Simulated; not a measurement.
Strongest site found for several adsorbates on hcp Ru (0001).

All values below come from PBE (plane waves to 420 eV, PAW).

Counted are starts at which the adsorbate stayed whole and on top. Thin slabs; no dispersion, zero-point or thermal terms; negative values mean binding.

```json
[
 {"adsorbate, area an adsorbate": "F, 58 Å²", "reference": "½ F2(g)", "bonded to": "3 Ru", "E_ads (eV)": "___", "shortest bond to the host (Å)": "2.28"},
 {"adsorbate, area an adsorbate": "H, 58 Å²", "reference": "½ H2(g)", "bonded to": "3 Ru", "E_ads (eV)": "-0.64", "shortest bond to the host (Å)": "1.90"},
 {"adsorbate, area an adsorbate": "O, 58 Å²", "reference": "½ O2(g)", "bonded to": "3 Ru", "E_ads (eV)": "___", "shortest bond to the host (Å)": "___"},
 {"adsorbate, area an adsorbate": "N, 58 Å²", "reference": "½ N2(g)", "bonded to": "3 Ru", "E_ads (eV)": "___", "shortest bond to the host (Å)": "___"},
 {"adsorbate, area an adsorbate": "Cl, 58 Å²", "reference": "½ Cl2(g)", "bonded to": "3 Ru", "E_ads (eV)": "-2.36", "shortest bond to the host (Å)": "2.48"}
]
```

Question: What belongs in the gaps?

Answer: 
- F, 58 Å², E_ads (eV): -2.93
- O, 58 Å², E_ads (eV): -2.88
- O, 58 Å², shortest bond to the host (Å): 1.99
- N, 58 Å², E_ads (eV): -1.12
- N, 58 Å², shortest bond to the host (Å): 1.91
